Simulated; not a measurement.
ZnF2, response to strain

The reference is ZnF2 in the rutile structure (space group P4_2/mnm, No. 136).

```xyz
6
Lattice="4.8011 0.0000 0.0000 0.0000 4.8011 0.0000 0.0000 0.0000 3.1749" Properties=species:S:1:pos:R:3 pbc="T T T"
Zn     0.0000     0.0000     0.0000
Zn     2.4006     2.4006     1.5875
F      1.4615     1.4615     0.0000
F      3.8620     0.9391     1.5875
F      0.9391     3.8620     1.5875
F      3.3397     3.3397     0.0000
```

Strains are applied to the cell and any free atomic positions relax.

Calculations: Kohn–Sham DFT with the PBE functional, run with PAW and 420 eV plane waves, spin-orbit coupling left out.

Computed cases, in order: isotropic strain −3.00 %; isotropic strain −2.40 %; isotropic strain −1.80 %; isotropic strain −1.20 %; isotropic strain −0.60 %; the unstrained base.

Q: Between which two neighbouring cases does the gap turn between direct and indirect?

A: Between isotropic strain −0.60 % (3.54 eV, direct at Γ) and the unstrained base (3.52 eV, indirect, R → Γ). The whole series: isotropic strain −3.00 %: 3.62 eV, direct at Γ; isotropic strain −2.40 %: 3.59 eV, direct at Γ; isotropic strain −1.80 %: 3.57 eV, direct at Γ; isotropic strain −1.20 %: 3.56 eV, direct at Γ; isotropic strain −0.60 %: 3.54 eV, direct at Γ; the unstrained base: 3.52 eV, indirect, R → Γ.

No phonon test of stability was made.
